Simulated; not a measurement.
Start from BeTe in the zinc blende structure (space group F-43m, No. 216).

```xyz
2
Lattice="0.0000 2.8318 2.8318 2.8318 0.0000 2.8318 2.8318 2.8318 0.0000" Properties=species:S:1:pos:R:3 pbc="T T T"
Te     4.2477     4.2477     4.2477
Be     0.0000     0.0000     0.0000
```

The other end (x = 1) is SrTe in the zinc blende structure (space group F-43m, No. 216; a hypothetical phase, not in the database extracts checked): 52.06 Å³/atom, gap 2.75 eV; this end may not be an ambient phase.

Calculations: PBE, PAW, 420 eV (scalar-relativistic without spin-orbit coupling).

Now apply this change: a fraction x = 0.333 of the Be sites is given to Sr, ordered in a cell of 6 atoms (starting symmetry I-4m2) and fully relaxed.

Starting cell:

```yaml
crystal:
  lattice:
    - [0.00000, -3.19107, -3.19107]
    - [0.00000, -3.19107, 3.19107]
    - [-9.57321, 3.19107, 0.00000]
  atoms:
    - { symbol: Te, position: [0.25000, 0.75000, 0.50000] }
    - { symbol: Te, position: [0.58333, 0.08333, 0.16667] }
    - { symbol: Te, position: [0.91667, 0.41667, 0.83333] }
    - { symbol: Sr, position: [0.00000, 0.00000, 0.00000] }
    - { symbol: Be, position: [0.33333, 0.33333, 0.66667] }
    - { symbol: Be, position: [0.66667, 0.66667, 0.33333] }
```

Task: Estimate the effect on the bowing parameter b of this ordering.

Result: The bowing parameter b of this ordering, from Eg = (1−x)Eg(0) + x Eg(1) − b x(1−x), is 5.0 eV.

Each cell is one ordered arrangement of few atoms, which overstates ordering effects compared with a random alloy. With Te present, leaving out spin-orbit coupling can change the band edges. No phonon test of stability was made.
